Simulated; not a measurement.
Rock-salt TbN was calculated with r²SCAN (PAW).

Settings: plane-wave cutoff 500 eV, 14×14×14 k mesh, Fermi–Dirac smearing 0.05 eV, spin-polarised with parallel moments, scalar-relativistic PAW data made under PBE.

Computed at the level's own relaxed cell.

Question: What does this level give for the equilibrium volume per atom and equilibrium lattice constant a?

Answer: 
- equilibrium volume per atom = 14.66 Å³/atom
- equilibrium lattice constant a = 4.895 Å

Measured, for comparison: equilibrium volume per atom 14.90 Å³/atom (temperature not stated, not corrected to a static lattice; as tabulated in Natali et al. (2013), arXiv:1208.2410). Computed (rounded) less measured: equilibrium volume per atom -1.6 %. A static lattice is as a rule a little smaller and stiffer than an uncorrected measurement, which can account for part of this.

Note: the magnetic order was assumed, not searched for or taken from measurement; the 4f shell is treated without U or exact exchange, so its levels and filling can be wrong.

Spin–orbit coupling is not included.

Computed values are for the static lattice.

Cost on a shared machine: roughly 2.7 core-minutes.
